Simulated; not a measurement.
## A computed series for K3Sb: response to strain

The reference is K$_{3}$Sb (space group P6_3/mmc, No. 194).

```yaml
crystal:
  lattice:
    - [6.01479, 0.00000, 0.00000]
    - [-3.00740, 5.20897, 0.00000]
    - [0.00000, 0.00000, 10.67683]
  atoms:
    - { symbol: Sb, position: [0.33333, 0.66667, 0.25000] }
    - { symbol: Sb, position: [0.66667, 0.33333, 0.75000] }
    - { symbol: K, position: [0.00000, 0.00000, 0.25000] }
    - { symbol: K, position: [0.00000, 0.00000, 0.75000] }
    - { symbol: K, position: [0.33333, 0.66667, 0.58169] }
    - { symbol: K, position: [0.66667, 0.33333, 0.08169] }
    - { symbol: K, position: [0.33333, 0.66667, 0.91831] }
    - { symbol: K, position: [0.66667, 0.33333, 0.41831] }
```

Cartesian axes are those of the cell as printed.

Strains are applied to the cell and any free atomic positions relax.

All numbers come from plane-wave PAW DFT at the PBEsol level (unnamed code 420 eV), no SOC.

Notes on the quantities. energy relative to the base: free energy F; pressure: mean of the normal stresses, compression positive.

| change | volume per atom | energy relative to the base | pressure |
|---|---|---|---|
| base | 41.81 Å³ | 0 meV/atom | 0.00 GPa |
| uniaxial strain ε_xx = −3.00 % | 40.56 Å³ | +3.2 meV/atom | 0.45 GPa |
| uniaxial strain ε_xx = −2.25 % | 40.87 Å³ | +1.8 meV/atom | 0.33 GPa |
| uniaxial strain ε_xx = −1.50 % | 41.19 Å³ | +0.8 meV/atom | 0.22 GPa |
| uniaxial strain ε_xx = −0.75 % | 41.50 Å³ | +0.2 meV/atom | 0.11 GPa |

Stability against distortions was not tested.
